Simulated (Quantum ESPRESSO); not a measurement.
Output of a Quantum ESPRESSO run (abridged):

```
     file Ni.pbe-n-rrkjus_psl.1.0.0.UPF: wavefunction(s)  3D renormalized

     Message from routine setup:
     using ibrav=0 with symmetry is DISCOURAGED, use correct ibrav instead
     G-vector sticks info
     --------------------
     sticks:   dense  smooth     PW     G-vecs:    dense   smooth      PW
     Sum        3143    2093    687                80347    43711    8261

     bravais-lattice index     =            0
     lattice parameter (alat)  =      12.0458  a.u.
     unit-cell volume          =     915.5926 (a.u.)^3
     number of atoms/cell      =           11
     number of atomic types    =            2
     number of electrons       =        86.00
     number of Kohn-Sham states=           52
     kinetic-energy cutoff     =      50.0000  Ry
     charge density cutoff     =     300.0000  Ry
     scf convergence threshold =      1.0E-10
     mixing beta               =       0.3000
     number of iterations used =            8  plain     mixing
     Exchange-correlation= PBESOL
                           (   1   4  10   8   0   0   0)

     crystal axes: (cart. coord. in units of alat)
               a(1) = (  -0.311247   0.784539   0.536306 )
               a(2) = (   0.311247  -0.784539   0.536306 )
               a(3) = (   0.311247   0.784539  -0.536306 )

     reciprocal axes: (cart. coord. in units 2 pi/alat)
               b(1) = (  0.000000  0.637317  0.932303 )
               b(2) = (  1.606442  0.000000  0.932303 )
               b(3) = (  1.606442  0.637317  0.000000 )

     ./Ni.pbe-n-rrkjus_psl.1.0.0.UPF
     Pseudo is Ultrasoft + core correction, Zval = 10.0
     Using radial grid of 1195 points,  6 beta functions with:
     Q(r) pseudized with 0 coefficients

     ./Ge.pbe-n-rrkjus_psl.1.0.0.UPF
     Pseudo is Ultrasoft + core correction, Zval =  4.0
     Using radial grid of 1207 points,  4 beta functions with:
     Q(r) pseudized with 0 coefficients

     atomic species   valence    mass     pseudopotential
     Ni               10.00    58.69340     Ni( 1.00)
     Ge                4.00    72.63000     Ge( 1.00)

      4 Sym. Ops. (no inversion) found

   Cartesian axes

     site n.     atom                  positions (alat units)
         1        Ni     tau(   1) = (   0.3112469   0.1917098   0.5301390  )
         2        Ni     tau(   2) = (   0.3112469  -0.1917098   0.5301390  )
         3        Ni     tau(   3) = (   0.0000000   0.1952246   0.0029497  )
         4        Ni     tau(   4) = (   0.0000000   1.3738525   0.0029497  )
         5        Ni     tau(   5) = (   0.0000000   0.0000000   0.7131160  )
         6        Ni     tau(   6) = (   0.3112469   0.3986240  -0.1786759  )
         7        Ni     tau(   7) = (   0.0000000   0.3859145   0.3576306  )
         8        Ge     tau(   8) = (   0.0000000   0.3954702   0.7157225  )
         9        Ge     tau(   9) = (   0.3112469   0.3890684   0.1794160  )
        10        Ge     tau(  10) = (   0.0000000   0.0000000   0.3394820  )
        11        Ge     tau(  11) = (   0.0000000   0.7845386   0.3834699  )

     number of k points=    95  Gaussian smearing, width (Ry)=  0.0037
                       cart. coord. in units 2pi/alat
        k(    1) = (   0.0000000   0.0000000   0.0000000), wk =   0.0039062
        k(    2) = (   0.2008052   0.0796647   0.0000000), wk =   0.0156250
        k(    3) = (   0.4016105   0.1593293   0.0000000), wk =   0.0156250
   [... 92 lines left out ...]

     Dense  grid:    80347 G-vectors     FFT dimensions: (  72,  72,  72)

     Smooth grid:    43711 G-vectors     FFT dimensions: (  60,  60,  60)

     Initial potential from superposition of free atoms

     starting charge      85.9953, renormalised to      86.0000

     Self-consistent Calculation

     iteration #  1     ecut=    50.00 Ry     beta= 0.30
     Davidson diagonalization with overlap
     ethr =  1.00E-02,  avg # of iterations =  2.4

     total energy              =    -747.79221488 Ry
     estimated scf accuracy    <       1.58395918 Ry

     iteration #  2     ecut=    50.00 Ry     beta= 0.30
     Davidson diagonalization with overlap
     ethr =  1.84E-03,  avg # of iterations =  2.0

     total energy              =    -748.10372855 Ry
     estimated scf accuracy    <       1.87334031 Ry

     iteration #  3     ecut=    50.00 Ry     beta= 0.30
     Davidson diagonalization with overlap
     ethr =  1.84E-03,  avg # of iterations =  1.8

     total energy              =    -748.24077193 Ry
     estimated scf accuracy    <       1.92264597 Ry

   [... 14 blocks of this kind left out ...]

     iteration # 18     ecut=    50.00 Ry     beta= 0.30
     Davidson diagonalization with overlap
     ethr =  2.09E-12,  avg # of iterations =  1.1

     total energy              =    -748.33839583 Ry
     estimated scf accuracy    <          1.2E-10 Ry

     iteration # 19     ecut=    50.00 Ry     beta= 0.30
     Davidson diagonalization with overlap
     ethr =  1.38E-13,  avg # of iterations =  4.5

     End of self-consistent calculation

          k = 0.0000 0.0000 0.0000 (  5479 PWs)   bands (ev):

    -0.4044   2.6131   3.0156   3.8448   5.2543   5.7824   6.2930   7.6731
     7.6955   8.2818   8.7104   8.7139   8.7660   8.9175   9.1129   9.2170
     9.2290   9.2636   9.4630   9.4656   9.4702   9.5766   9.8769  10.1468
    10.3089  10.3438  10.4075  10.7402  10.7586  10.8003  10.8422  11.0070
    11.0485  11.1133  11.1731  11.2605  11.3093  11.4396  11.5237  11.6059
    11.7104  12.5688  13.0508  13.5032  14.1312  14.6597  14.7268  15.0145
    15.2747  15.3679  15.3891  16.0177

          k = 0.2008 0.0797 0.0000 (  5483 PWs)   bands (ev):

    -0.2396   2.6448   3.0708   3.7545   5.3918   5.9927   6.4896   7.6266
     7.7630   7.8140   8.2459   8.5690   8.6840   9.0473   9.1073   9.1995
     9.2941   9.3205   9.3755   9.4460   9.5829   9.6428   9.8721  10.1226
    10.2553  10.3366  10.4112  10.7092  10.7560  10.8289  10.8985  10.9500
    11.0019  11.1163  11.1584  11.2386  11.3098  11.4361  11.5241  11.5352
    11.6995  12.4214  12.5355  12.8926  13.4499  13.6319  14.8963  15.3929
    15.6454  15.9681  16.2964  16.5063

   [... 93 blocks of this kind left out ...]

     the Fermi energy is    12.3427 ev

!    total energy              =    -748.33839583 Ry
     estimated scf accuracy    <          2.0E-11 Ry
     smearing contrib. (-TS)   =      -0.00067964 Ry
     internal energy E=F+TS    =    -748.33771619 Ry

     The total energy is F=E-TS. E is the sum of the following terms:
     one-electron contribution =    -161.85218245 Ry
     hartree contribution      =     194.25893397 Ry
     xc contribution           =    -316.29441598 Ry
     ewald contribution        =    -464.45005173 Ry

     convergence has been achieved in  19 iterations

     Forces acting on atoms (cartesian axes, Ry/au):

     atom    1 type  1   force =     0.00000000    0.00142280    0.00048607
     atom    2 type  1   force =     0.00000000   -0.00142280    0.00048607
     atom    3 type  1   force =     0.00000000    0.00176773   -0.00131159
     atom    4 type  1   force =     0.00000000   -0.00176773   -0.00131159
     atom    5 type  1   force =     0.00000000    0.00000000   -0.00044799
     atom    6 type  1   force =     0.00000000    0.00163760    0.00035977
     atom    7 type  1   force =    -0.00000000   -0.00163760    0.00035977
     atom    8 type  2   force =     0.00000000   -0.00284675   -0.00037812
     atom    9 type  2   force =     0.00000000    0.00284675   -0.00037812
     atom   10 type  2   force =     0.00000000    0.00000000    0.00060749
     atom   11 type  2   force =     0.00000000    0.00000000    0.00152823

     Total force =     0.006264     Total SCF correction =     0.000014

          total   stress  (Ry/bohr**3)                   (kbar)     P=      -46.56
  -0.00033635   0.00000000  -0.00000000          -49.48        0.00       -0.00
   0.00000000  -0.00032138   0.00000000            0.00      -47.28        0.00
   0.00000000   0.00000000  -0.00029182            0.00        0.00      -42.93

   JOB DONE.
```

Q: Reconstruct the input of this run.

A: Other spellings and defaults could give the same log, and not every line can be read from it. The input that was run (DFT, PBEsol, plane waves, PSlibrary ultrasoft (PBE) pseudopotentials):

```fortran
&control
    calculation = 'scf',
    prefix = 'pwscf',
    outdir = './tmp',
    pseudo_dir = './',
    tprnfor = .true.,
    tstress = .true.,
/
&system
    ibrav = 0,
    nat = 11,
    ntyp = 2,
    ecutwfc = 50,
    ecutrho = 300,
    occupations = 'smearing',
    smearing = 'gaussian',
    degauss = 0.0036749,
    input_dft = 'pbesol',
/
&electrons
    conv_thr = 1e-10,
    mixing_beta = 0.3,
/
ATOMIC_SPECIES
Ni    58.6934  Ni.pbe-n-rrkjus_psl.1.0.0.UPF
Ge    72.6300  Ge.pbe-n-rrkjus_psl.1.0.0.UPF
ATOMIC_POSITIONS angstrom
Ni    1.9840050000    1.2220309202    3.3793058700
Ni    1.9840050000   -1.2220309202    3.3793058700
Ni    0.0000000000    1.2444351538    0.0188024100
Ni    0.0000000000    8.7574548462    0.0188024100
Ni    0.0000000000    0.0000000000    4.5456706416
Ni    1.9840050000    2.5409801545   -1.1389474392
Ni    0.0000000000    2.4599648455    2.2796725608
Ge    0.0000000000    2.5208763556    4.5622851348
Ge    1.9840050000    2.4800686444    1.1436651348
Ge    0.0000000000    0.0000000000    2.1639864600
Ge    0.0000000000    5.0009450000    2.4443816724
K_POINTS automatic
8 8 8  0 0 0
CELL_PARAMETERS angstrom
  -1.9840050000     5.0009450000     3.4186200000
   1.9840050000    -5.0009450000     3.4186200000
   1.9840050000     5.0009450000    -3.4186200000
```

The starting cell comes from a database of computed structures (which also holds hypothetical and non-ambient phases and stackings), without a prior relaxation at this level. Spin polarisation is off. With a pressure of about -5 GPa the cell is away from its equilibrium volume at this level.
